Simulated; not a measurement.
A structure of bcc Mo (1 1 0) on monoclinic HfO2 (0 1 0), 2 Al on Hf sites of the substrate and one O taken out at each interface (film strained to the substrate, faces as cut) off equilibrium:

```
CELL_PARAMETERS angstrom
      5.35173     0.00107    -0.12546
      0.86685     5.08745     0.14622
      0.49841    -0.39996    25.20160
ATOMIC_POSITIONS crystal
  Al 0.20740 0.31217 0.09974
  Al 0.71576 0.78967 0.08467
  Hf 0.10421 0.78173 0.19543
  Hf 0.66644 0.32251 0.17185
  O  0.02183 0.10854 0.13755
  O  0.76420 0.01472 0.22458
  O  0.53039 0.10721 0.10296
  O  0.00690 0.55260 0.05436
  O  0.80438 0.64350 0.14719
  O  0.31562 0.52655 0.14490
  O  0.50316 0.62864 0.04796
  Hf 0.21175 0.32679 0.29730
  Hf 0.62181 0.78368 0.27976
  Hf 0.10388 0.76527 0.39529
  Hf 0.71100 0.32963 0.38801
  O  0.04680 0.11510 0.35493
  O  0.76813 0.99350 0.43660
  O  0.27205 0.00305 0.24948
  O  0.55723 0.11128 0.33055
  O  0.94149 0.52272 0.24357
  O  0.88090 0.60717 0.34191
  O  0.38416 0.59678 0.34192
  O  0.44475 0.51129 0.23893
  Al 0.23577 0.45968 0.49541
  Al 0.61256 0.83415 0.49067
  O  0.37836 0.12721 0.51762
  O  0.00947 0.44963 0.43876
  O  0.94287 0.68629 0.52606
  O  0.46431 0.61679 0.53535
  O  0.43688 0.62551 0.44222
  Mo 0.23920 0.13387 0.60616
  Mo 0.74895 0.13114 0.61406
  Mo 0.97505 0.63641 0.60374
  Mo 0.48070 0.63087 0.61156
  Mo 0.86484 0.37397 0.69817
  Mo 0.35744 0.37565 0.69796
  Mo 0.61564 0.87497 0.69821
  Mo 0.11650 0.87253 0.69855
  Mo 0.49244 0.61636 0.78802
  Mo 0.99158 0.61766 0.78790
  Mo 0.24205 0.11695 0.78846
  Mo 0.74130 0.11826 0.78807
  Mo 0.12612 0.85548 0.87793
  Mo 0.62773 0.85544 0.87850
  Mo 0.86185 0.36470 0.87877
  Mo 0.36239 0.36474 0.87794
  Mo 0.75109 0.10247 0.96215
  Mo 0.24803 0.10073 0.96115
  Mo 0.49737 0.60429 0.97491
  Mo 0.00097 0.59836 0.97478
```

Method: PBE (plane waves to 420 eV, PAW). No spin–orbit coupling; the runs are not spin-polarised. Its k-point mesh 5×5×1, Fermi–Dirac width 0.05 eV.

### Question
What forces act on the atoms (eV/Å, in the order given), and what is the pressure?

### Answer
| atom | Fx | Fy | Fz |
|---|---|---|---|
| Al1 | -0.012 | 0.015 | 0.002 |
| Al2 | 0.051 | 0.022 | -0.052 |
| Hf3 | 0.015 | 0.009 | -0.026 |
| Hf4 | -0.005 | -0.021 | -0.005 |
| O5 | 0.012 | 0.006 | -0.008 |
| O6 | -0.006 | -0.007 | 0.003 |
| O7 | -0.004 | -0.004 | 0.010 |
| O8 | -0.012 | -0.024 | 0.042 |
| O9 | -0.015 | -0.004 | 0.000 |
| O10 | 0.004 | -0.005 | -0.002 |
| O11 | -0.010 | -0.011 | 0.065 |
| Hf12 | 0.014 | -0.020 | 0.015 |
| Hf13 | -0.024 | 0.029 | 0.020 |
| Hf14 | 0.011 | 0.009 | 0.026 |
| Hf15 | -0.003 | -0.020 | 0.022 |
| O16 | 0.002 | 0.011 | -0.002 |
| O17 | -0.007 | -0.004 | 0.007 |
| O18 | -0.002 | -0.021 | -0.012 |
| O19 | 0.003 | 0.005 | 0.002 |
| O20 | -0.004 | 0.012 | -0.011 |
| O21 | 0.014 | -0.008 | -0.004 |
| O22 | -0.008 | -0.007 | -0.008 |
| O23 | -0.010 | 0.009 | 0.000 |
| Al24 | 0.008 | 0.014 | 0.034 |
| Al25 | 0.000 | 0.003 | 0.012 |
| O26 | 0.007 | -0.010 | -0.013 |
| O27 | -0.014 | 0.013 | -0.028 |
| O28 | -0.001 | -0.004 | -0.026 |
| O29 | -0.006 | 0.000 | -0.022 |
| O30 | -0.002 | -0.005 | -0.013 |
| Mo31 | 0.000 | 0.019 | -0.018 |
| Mo32 | -0.015 | 0.006 | -0.009 |
| Mo33 | -0.007 | 0.006 | 0.016 |
| Mo34 | -0.005 | 0.000 | 0.015 |
| Mo35 | -0.007 | -0.009 | 0.016 |
| Mo36 | -0.006 | -0.011 | -0.005 |
| Mo37 | 0.015 | 0.007 | 0.000 |
| Mo38 | 0.009 | 0.002 | -0.001 |
| Mo39 | 0.006 | 0.018 | -0.001 |
| Mo40 | 0.012 | 0.016 | -0.009 |
| Mo41 | -0.014 | -0.018 | 0.006 |
| Mo42 | -0.013 | -0.018 | 0.004 |
| Mo43 | 0.004 | -0.017 | -0.004 |
| Mo44 | -0.005 | -0.014 | 0.009 |
| Mo45 | 0.029 | 0.004 | 0.014 |
| Mo46 | 0.028 | 0.004 | 0.005 |
| Mo47 | -0.006 | -0.003 | -0.006 |
| Mo48 | 0.011 | -0.003 | -0.006 |
| Mo49 | -0.020 | 0.021 | -0.036 |
| Mo50 | -0.014 | 0.006 | -0.017 |

Pressure: -0.31 GPa.
